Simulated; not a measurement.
Relaxed 32-atom cells of (Si,Ge) in the diamond type, of low symmetry and near-random order, with the end members in the same type and cell. Left out are ordered and sheared cells and those that changed their type; one cell stands for each fraction.

These are PBE (plane waves to 420 eV, PAW) values and carry that method's errors. Spin–orbit coupling is left out; PBE gaps are too small against experiment.

```tsv
cell	fraction of Ge	volume (Å³/atom)
Si	0	20.46
GeSi7	0.1250	20.81
Ge7Si25	0.2188	21.08
GeSi3	0.2500	21.18
Ge3Si5	0.3750	21.57
GeSi	0.5000	21.97
Ge5Si3	0.6250	22.41
Ge3Si	0.7500	withheld
Ge	1	23.89
```

Problem. Fit y = y0 + (y1 − y0) x − b x (1 − x), with y0 and y1 the end rows to the rows shown by least squares, with x the second column and y the third, and predict the withheld row.

Solution. The fit gives b = 0.78, with a root-mean-square miss of 0.007 on the rows shown. At x = 0.7500 it predicts 22.89; the run gives 22.87, a miss of +0.02.
